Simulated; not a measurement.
**Response to strain in GaP**

Take GaP in the zinc blende structure (space group F-43m, No. 216; a = 5.5060 Å) as the base. Axes: x, y, z lie along the cube axes.

Strains are applied to the cell and any free atomic positions relax; under biaxial strain the out-of-plane vector relaxes too.

Method: Kohn–Sham DFT with the PBE functional, run with PAW and 420 eV plane waves, no spin-orbit coupling.

Notes on the quantities. pressure: mean of the normal stresses, compression positive.

| case | gap character | shortest interatomic distance | out-of-plane strain | pressure |
|---|---|---|---|---|
| base | direct at Γ | 2.384 Å | – | 0.01 GPa |
| biaxial strain −2.50 %, plane normal [001], relaxed out of plane | indirect, Γ → Γ–X (87 % along) | 2.361 Å | +2.08 % | 2.44 GPa |
| biaxial strain −2.00 %, plane normal [001], relaxed out of plane | indirect, Γ → Γ–X (87 % along) | 2.366 Å | +1.67 % | 1.92 GPa |
| biaxial strain −1.50 %, plane normal [001], relaxed out of plane | indirect, Γ → Γ–X (87 % along) | 2.370 Å | +1.25 % | 1.41 GPa |
| biaxial strain −1.00 %, plane normal [001], relaxed out of plane | indirect, Γ → Γ–X (87 % along) | 2.375 Å | +0.84 % | 0.93 GPa |
| biaxial strain −0.50 %, plane normal [001], relaxed out of plane | – | 2.380 Å | +0.42 % | 0.46 GPa |
| biaxial strain +1.50 %, plane normal [001], relaxed out of plane | direct at Γ | 2.398 Å | -1.26 % | -1.27 GPa |
| biaxial strain +2.00 %, plane normal [001], relaxed out of plane | direct at Γ | 2.403 Å | -1.68 % | -1.66 GPa |
| biaxial strain +2.50 %, plane normal [001], relaxed out of plane | direct at Γ | 2.408 Å | -2.11 % | -2.04 GPa |
| biaxial strain +3.00 %, plane normal [001], relaxed out of plane | direct at Γ | ___ | ___ | ___ |

Q: What belongs in the blanks?

A: 
- biaxial strain +3.00 %, plane normal [001], relaxed out of plane, shortest interatomic distance: 2.412 Å
- biaxial strain +3.00 %, plane normal [001], relaxed out of plane, out-of-plane strain: -2.54 %
- biaxial strain +3.00 %, plane normal [001], relaxed out of plane, pressure: -2.41 GPa

Stability against distortions was not tested. The real GaP has an indirect gap at ambient pressure; PBE orders its close-lying valleys differently. k-point labels follow each cell's own Brillouin zone.
